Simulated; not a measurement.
# VN, pressure series

Consider VN in the rock salt structure (space group Fm-3m, No. 225; a = 4.103 Å; weakly magnetic (sensitive to the mesh)).

Cell and atoms are relaxed at each pressure.

The values are results of an electronic-structure code, r2SCAN, PAW, cutoff 500 eV, without spin-orbit coupling, not measurements.

Notes on the quantities. enthalpy: H = E + PV relative to the base's energy.

```csv
case,magnetic state,volume per atom,enthalpy
base,weakly magnetic (sensitive to the mesh),8.63 Å³,–
pressure −2 GPa,ferromagnetic,8.69 Å³,-0.11 eV/atom
pressure −1 GPa,ferromagnetic,8.66 Å³,-0.05 eV/atom
pressure 1.8 GPa,weakly magnetic (sensitive to the mesh),8.58 Å³,+0.10 eV/atom
pressure 4.2 GPa,weakly magnetic (sensitive to the mesh),8.52 Å³,+0.22 eV/atom
pressure 9 GPa,weakly magnetic (sensitive to the mesh),8.41 Å³,+0.48 eV/atom
pressure 18 GPa,non-magnetic,8.21 Å³,+0.94 eV/atom
pressure 30 GPa,non-magnetic,7.98 Å³,+1.55 eV/atom
pressure 45 GPa,non-magnetic,?,+2.29 eV/atom
pressure 60 GPa,non-magnetic,7.53 Å³,+3.00 eV/atom
```

What belongs in the blanks?


- pressure 45 GPa, volume per atom: 7.74 Å³

The magnetic state is the one reached from the starting moments; the real material's order can differ, and small cells can't hold many antiferromagnetic ones. Load acts through the strain it causes; cell and atoms are relaxed under it. Stability against distortions was not tested. Competing high-pressure phases were not computed. Starting moments died away, wholly or in part, for the base, pressure 18 GPa, pressure 30 GPa and pressure 45 GPa and more; another magnetic solution may exist.
